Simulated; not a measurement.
## PBE against r2SCAN: SrO, 5 layers

The parent structure is SrO in the rock salt structure (space group Fm-3m, No. 225; a = 5.195 Å). Axes: x, y, z lie along the cube axes.

(Cell as relaxed with PBE.)

Levels (PAW, earlier PAW set): PBE (420 eV, no spin-orbit coupling); r2SCAN (500 eV, no SOC).

Each level relaxes its own structure.

```
base                      PBE    r2SCAN
-------------------  --------  --------
volume per atom      17.53 Å³  17.18 Å³
lattice parameter a   5.195 Å   5.160 Å
band gap              3.33 eV   3.80 eV
```

The change: a free-standing slab of 5 layers (10 atoms, 2 a layer) is cut normal to the z axis, with 15 Å of vacuum and the in-plane cell held at bulk.

| quantity | PBE | r2SCAN |
|---|---|---|
| band gap | 2.47 eV | 2.95 eV |
| gap character | direct at Γ | direct at Γ |
| excess energy per area of both faces (slab less bulk energy over the cell's area: twice a surface energy) | 1.02 J/m² | 1.25 J/m² |
| shortest interatomic distance | 2.502 Å | 2.488 Å |
| shift of the gap caused by the change | -0.86 eV | -0.85 eV |

PBE's band gap lies 0.487 eV below r2SCAN's; PBE's excess energy per area of both faces lies 0.23 J/m² below r2SCAN's; PBE's shortest interatomic distance lies 0.0133 Å above r2SCAN's (0.5 %); the two agree on the gap character. Neither level is exact; r2SCAN is the comparison here, not a measurement.

Slab and bulk use different k-meshes, which limits the precision of the excess energy. No phonon test of stability was made. Labels are those of the standard path for the cell's own space group.
